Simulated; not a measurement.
The parent structure is an 8-atom supercell of BAs in the zinc blende structure (space group F-43m, No. 216) at its relaxed geometry.

```yaml
crystal:
  lattice:
    - [-4.80936, 0.00000, 0.00000]
    - [0.00000, 0.00000, 4.80936]
    - [0.00000, 4.80936, 0.00000]
  atoms:
    - { symbol: As, position: [0.25000, 0.75000, 0.75000] }
    - { symbol: As, position: [0.75000, 0.75000, 0.25000] }
    - { symbol: As, position: [0.75000, 0.25000, 0.75000] }
    - { symbol: As, position: [0.25000, 0.25000, 0.25000] }
    - { symbol: B, position: [0.00000, 0.00000, 0.00000] }
    - { symbol: B, position: [0.50000, 0.00000, 0.50000] }
    - { symbol: B, position: [0.50000, 0.50000, 0.00000] }
    - { symbol: B, position: [0.00000, 0.50000, 0.50000] }
```

Computed with plane-wave PAW DFT at the PBE level (unnamed code 420 eV), without spin-orbit coupling, earlier PAW set.

For the base:

```
Property   Result
--------  -------
Pressure  0.0 GPa
```

Perturbation: one H atom is added in the open tetrahedral site among four As atoms, at fractional position (0, 0, 0.5), starting 2.08 Å from the nearest host atom, atoms relaxed at fixed cell, starting from a slightly rattled geometry.

**Question.** What happens to the pressure and largest displacement of a host atom from its site in the perfect cell?

**Answer.** The pressure goes from zero to 3.3 GPa; the largest displacement of a host atom from its site in the perfect cell amounts to 0.00 Å.

In so small a cell the defect repeats every few ångströms: this is an ordered compound, not a dilute defect. The mesh was chosen for an insulator and is coarse for the gapless case. The defect cell is spin-polarised and ends with 0.5 μB, a fractional moment that hangs on the mesh and smearing.
